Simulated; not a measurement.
## Short convergence ladders for Hf (P6_3/mmc, 2 atoms in the cell)

```
CELL_PARAMETERS angstrom
      1.60298    -2.77643     0.00000
      1.60298     2.77643     0.00000
      0.00000     0.00000     5.07525
ATOMIC_POSITIONS crystal
  Hf 0.33333 0.66667 0.25000
  Hf 0.66667 0.33333 0.75000
```

Base method: PBE (plane waves, PAW).

Base settings: basis.ecutwfc = 420 eV; kpoints.mp_grid.grid = 12 12 7; hamiltonian.xc = pbe; hamiltonian.pseudopotentials = {kind: paw} (the program's default PAW files); scf.occupations.method = fermi_dirac; scf.occupations.width = 0.1 eV.

The count of work is k-points × plane waves × bands × iterations; it is no time. 

**Zone-centre phonons against the cutoff**

In this ladder: phonons.method = dfpt.

The mesh stays at the base's, so the ladder's end is converged at best in this setting alone.

Frequencies are those of the unrelaxed cell, without the LO-TO term of polar crystals.

Only quantities that move along the ladder and can be compared are tabulated.

| basis.ecutwfc | highest zone-centre frequency (cm⁻¹) |
|---|---|
| 210 eV | 149.5 |
| 250 eV | 99.5 |
| 295 eV | 97.5 |
| 355 eV | 100.0 |
| 420 eV | 99.8 |
| 505 eV | 99.8 |
| 630 eV | 99.8 |

Coarsest basis.ecutwfc that holds the highest zone-centre frequency within 2 cm⁻¹ of the last step, with all finer ones: 355 eV; the step before is off by 2.3 cm⁻¹.

**The size of a vacancy's supercell**

On Hf (P6_3/mmc, 4 atoms in the cell), and larger cells.

Steps: 2 x 1 x 1 supercell, one Hf atom taken out, nothing relaxed; 2 x 2 x 1 supercell, one Hf atom taken out, nothing relaxed; and so on, with the mesh thinned in proportion.

Only quantities that move along the ladder and can be compared are tabulated.

```csv
atoms,unrelaxed vacancy energy (eV),count of work / last
4,2.572,0.30
8,2.670,0.34
16,2.422,1.0
```

Smallest size that holds the unrelaxed vacancy energy within 0.1 eV: not settled: the last two steps still differ by 0.25 eV, over half the tolerance, so the ladder does not show it.

On the base run: the starting cell has typed, rounded lattice constants, without a prior relaxation at this level. Its lattice was rescaled by up to half a per cent.

Left out of this page: 1 run of the series outside the window shown, repeating another row's setting, or not comparable; 3 runs of the series stopped by limits of time or memory.

Keys are those of the program.
